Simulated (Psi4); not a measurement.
Psi4 1.11, BP86/def2-tzvp: Al2(mu-H)2(Me)4 ([CH3][AlH][CH3].[CH3][AlH][CH3]), 20 atoms. The geometry is a generated start, not checked to be a minimum at this level.

```yaml
task: energy
method: bp86
basis: def2-tzvp
memory: 32 GB
scf_type: df (default)
guess: auto, which took SAD (default)
diis_max_vecs: 10 (default)
scf_initial_accelerator: adiis (default)
e_convergence: 1e-06 (default)
d_convergence: 1e-06 (default)
basis functions (base settings): 282
grid points (base settings): 426628
```

Hardware: AMD EPYC (Zen 5), 96 cores on 1 socket, no SMT, 12 L3 cache groups.

Times are wall-clock medians of two to five runs, from launch to exit, with nothing else on the machine. Processes are pinned to neighbouring cores unless said otherwise. The build: conda-forge: OpenMP (LLVM), MKL, Libint2; another build can shift the numbers. Scratch files lie in a memory file system.

First run (32 threads, dft_radial_points = 75 (default), dft_spherical_points = 302 (default), dft_basis_tolerance = 1e-12 (default), dft_block_max_points = 256 (default), molecule_keys = not set):

```
Wall Time:        4.47 seconds

                                                       Time (seconds)
Module                                       User      System        Wall        Calls
V: Grid                             :      7.600u      0.217s      0.175w      1 calls
build grid                          :      2.133u      0.033s      0.049w      1 calls
post-process grid                   :      5.467u      0.183s      0.126w      1 calls
DFH: sparsity prep                  :      0.083u      0.000s      0.051w      1 calls
Libint2ERI::Libint2ERI              :      1.417u      0.017s      0.079w     34 calls
DFH: initialize()                   :     12.300u      1.033s      0.284w      1 calls
DFH: AO Construction                :      2.333u      0.117s      0.049w      1 calls
DFH: AO-Met. Contraction            :      2.850u      0.333s      0.061w      1 calls
HF: Guess                           :      8.750u      0.650s      0.176w      1 calls
SAD Guess                           :      8.700u      0.650s      0.175w      1 calls
HF: Form G                          :    134.450u      0.767s      2.534w     10 calls
RV: Form V                          :    121.250u      0.200s      2.276w     10 calls
JK: JK                              :     12.167u      0.550s      0.238w     10 calls
DFH: compute_JK()                   :     12.167u      0.550s      0.238w     10 calls
DFH: compute_J                      :      1.400u      0.067s      0.026w     10 calls
HF: DIIS                            :      8.533u      0.233s      0.165w      9 calls
HF: Form C                          :      4.917u      0.033s      0.093w      9 calls
```

Second run:

```
Wall Time:        2.49 seconds

                                                       Time (seconds)
Module                                       User      System        Wall        Calls
V: Grid                             :      1.600u      0.067s      0.040w      1 calls
build grid                          :      0.733u      0.017s      0.018w      1 calls
post-process grid                   :      0.850u      0.050s      0.021w      1 calls
DFH: sparsity prep                  :      0.083u      0.000s      0.051w      1 calls
Libint2ERI::Libint2ERI              :      1.400u      0.033s      0.078w     34 calls
DFH: initialize()                   :     12.733u      1.317s      0.294w      1 calls
DFH: AO Construction                :      2.183u      0.150s      0.045w      1 calls
DFH: AO-Met. Contraction            :      2.717u      0.367s      0.060w      1 calls
HF: Form core H                     :      1.150u      0.083s      0.024w      1 calls
HF: Form S/X                        :      0.583u      0.000s      0.012w      1 calls
HF: Guess                           :      8.000u      0.600s      0.166w      1 calls
SAD Guess                           :      7.983u      0.600s      0.165w      1 calls
HF: Form G                          :     41.167u      0.717s      0.786w     10 calls
RV: Form V                          :     28.450u      0.083s      0.536w     10 calls
JK: JK                              :     12.117u      0.600s      0.238w     10 calls
DFH: compute_JK()                   :     12.117u      0.600s      0.238w     10 calls
DFH: compute_J                      :      1.400u      0.017s      0.026w     10 calls
HF: DIIS                            :      8.417u      0.267s      0.163w      9 calls
HF: Form C                          :      4.800u      0.083s      0.091w      9 calls
```

Task: Which of these changes turns the first timing block into the second?
(A) dft_radial_points = 35, dft_spherical_points = 110
(B) molecule_keys = symmetry c1
(C) dft_basis_tolerance = 1e-08
(D) dft_block_max_points = 64

Result: A, dft_radial_points = 35, dft_spherical_points = 110. The grid goes from 426628 to 73875 points and Form V from 2.3 to 0.54 s. The other changes gave 4.2 s (dft_basis_tolerance = 1e-08), 9.5 s (dft_block_max_points = 64), 4.9 s (molecule_keys = symmetry c1), against 2.7 s here and 4.9 s at first.
